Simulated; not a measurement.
## A computed series for KTaO3: response to strain

Consider KTaO3 in the cubic perovskite structure (space group Pm-3m, No. 221; a = 3.9520 Å). Axes: x, y, z lie along the cube axes.

Strains are applied to the cell, and under biaxial strain the out-of-plane vector relaxes. The strained cells keep inversion symmetry (R-3m), which fixes all atomic positions, so polar shifts of Ta against O are excluded.

Method: LDA (PAW; 420 eV plane waves; spin-orbit coupling left out).

Notes on the quantities. energy relative to the base: free energy F.

```json
[
 {"case": "base", "smallest direct gap": "2.73 eV", "energy relative to the base": "0 meV/atom", "out-of-plane strain": "–"},
 {"case": "biaxial strain +0.50 %, plane normal [111], relaxed out of plane", "smallest direct gap": "2.68 eV", "energy relative to the base": "+0.8 meV/atom", "out-of-plane strain": "-0.42 %"},
 {"case": "biaxial strain +1.00 %, plane normal [111], relaxed out of plane", "smallest direct gap": "2.62 eV", "energy relative to the base": "+2.9 meV/atom", "out-of-plane strain": "-0.84 %"},
 {"case": "biaxial strain +1.50 %, plane normal [111], relaxed out of plane", "smallest direct gap": "2.57 eV", "energy relative to the base": "+6.4 meV/atom", "out-of-plane strain": "-1.24 %"},
 {"case": "biaxial strain +2.00 %, plane normal [111], relaxed out of plane", "smallest direct gap": "2.51 eV", "energy relative to the base": "+11 meV/atom", "out-of-plane strain": "-1.64 %"},
 {"case": "biaxial strain +2.50 %, plane normal [111], relaxed out of plane", "smallest direct gap": "(withheld)", "energy relative to the base": "(withheld)", "out-of-plane strain": "(withheld)"}
]
```

Q: Some entries are withheld; estimate them.

A: 
- biaxial strain +2.50 %, plane normal [111], relaxed out of plane, smallest direct gap: 2.46 eV
- biaxial strain +2.50 %, plane normal [111], relaxed out of plane, energy relative to the base: +18 meV/atom
- biaxial strain +2.50 %, plane normal [111], relaxed out of plane, out-of-plane strain: -2.02 %

Spin-orbit coupling, missing from the scalar runs, can matter with Ta. Semilocal Kohn–Sham gaps tend to fall short of experiment. Whether these cells are dynamically stable was not tested.
